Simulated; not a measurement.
# Same-sublattice hop of the Rh vacancy in AlRh (Pm-3m), neutral cell

Defect migration in AlRh (Pm-3m): Rh vacancy, neutral cell. Computed with PBE, PAW (plane waves to 420 eV).

Cell of 54 host sites held at the relaxed PBE lattice; a 2×2×2 k-point mesh shifted by half a step; Fermi-Dirac width 0.10 eV, spin-restricted; finite-size errors left in. Static, classical nuclei. Forms of the defect that were not tried may lie lower.

Barriers: single points on a 3×3×3 k-point mesh shifted by half a step at the bands' geometries.

| Route | Start site over the lowest site run (eV) | Hop (Å) | Forward barrier (eV) | Backward barrier (eV) | Neighbours at the start | Neighbours at the saddle | Saddle order | Forward, on the band's own sampling (eV) |
|---|---|---|---|---|---|---|---|---|
| a nearby Rh atom hops onto the vacant site | 0.00 | 3.03 | 3.19 | 3.19 | 4 Al at 2.57, 4 Al at 2.59; Rh at 2.98, 4 Rh at 3.00 Å | 4 Al at 2.34 Å | not checked, on a symmetry element | 3.17 |

Paths come from nudged elastic bands with a climbing image.  A band can be held on a symmetry element, so unchecked saddle points there may be too high.

The whole set of runs took roughly 1.6 core-hours.
